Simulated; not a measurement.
wurtzite AlN, (10-10) cell, strained to SiC -1.0% (held in plane at the lattice of SiC strained by -1 %): strain -2.21 and +0.11 % in plane, +0.71 % along the normal after relaxing.

```
CELL_PARAMETERS angstrom
      3.06102     0.00000     0.00000
      0.00000     5.02349     0.00000
      0.00000     0.00000     5.46038
ATOMIC_POSITIONS crystal
  Al 0.00000 0.99797 0.99917
  N  0.00000 0.37803 0.99725
  Al 0.50000 0.49797 0.16750
  N  0.50000 0.87803 0.16942
  Al 0.50000 0.99797 0.49917
  N  0.50000 0.37803 0.49725
  Al 0.00000 0.49797 0.66750
  N  0.00000 0.87803 0.66942
```

Levels used, each named beside its values: PBE (plane waves to 420 eV, PAW); HSE06 (plane waves to 420 eV, PAW). Geometries and values that name no level are of the first. No spin–orbit coupling; PBE gaps are too small against experiment. Its k-point mesh 10×6×6, Fermi–Dirac width 0.01 eV. HSE06 ran on meshes of its own (7×4×4); its edges and gaps are taken over the mesh and over extra points off it, mostly where PBE has its edges.

All levels ran on one geometry.

```json
[
 {"level": "PBE", "mesh": "10×6×6", "gap (eV)": "4.19", "valence edge over the mean potential (eV)": "3.70", "conduction edge (eV)": "7.89"},
 {"level": "HSE06", "mesh": "7×4×4", "gap (eV)": "5.55", "valence edge over the mean potential (eV)": "2.77", "conduction edge (eV)": "8.32"}
]
```
